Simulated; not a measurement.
# InAs: energy against strain

InAs (zinc blende, F-43m, 28.506 Å³/atom at rest, cube axes along x, y and z) under a strain ε along a cube axis (axis z), the other axes held. r2SCAN in a plane-wave DFT program (PAW, default set), 500 eV, 9×9×9 Γ-centred mesh, Fermi-Dirac smearing 0.05 eV; ions are relaxed within the symmetry of each cell.

Here s stands for strain and y for E less E0.

| strain (%) | E less E0 (meV/atom) |
|---|---|
| -3.00 | ? |
| -1.50 | 1.61 |
| -1.00 | 0.70 |
| -0.50 | 0.17 |
| 0.00 | 0.00 |
| 0.50 | 0.19 |
| 1.00 | 0.74 |
| 1.50 | 1.64 |

Q: Fit y against s with a parabola, and predict the withheld value at s = -3.00.

A: Least squares gives y = -0.001 + 0.0136·s + 0.7224·s². Residuals (row less fit): 0.006, -0.008, -0.003, 0.001, 0.004, 0.005, -0.005; standard error 0.006 (degrees of freedom: 4). Twice the quadratic coefficient over the volume, 2 × 0.7224 meV × 10⁴ × 0.1602 / 28.506 Å³, is the elastic constant C11 = 81 ± 0.3 GPa. At the withheld row, y = -0.001 + 0.0136 × (-3.0) + 0.7224 × (-3.0)² = 6.460 meV/atom. The calculation gives 6.64 meV/atom, 0.180 meV/atom above the prediction (2.7 % of the range of y in the table). The row lies outside the fitted rows, so this is an extrapolation. From the scatter of the fitted rows alone, a prediction at this place has a standard error of 0.025 meV/atom, so the miss is 7.2 times that.

One order more, fitted to all 13 runs of the series, follows each within 0.01, so the miss is the next term of a smooth law. This level leaves no gap over 0.05 eV at strain 0.50, 1.00, 1.50, where the mesh may be coarse. Rows are the converged runs of the series near zero and its far end; series whose fitted rows scatter by over a few per cent of the range, as at a crossing or softening among them, aren't shown in this form. Most that stay on the fit to the last digits aren't either.
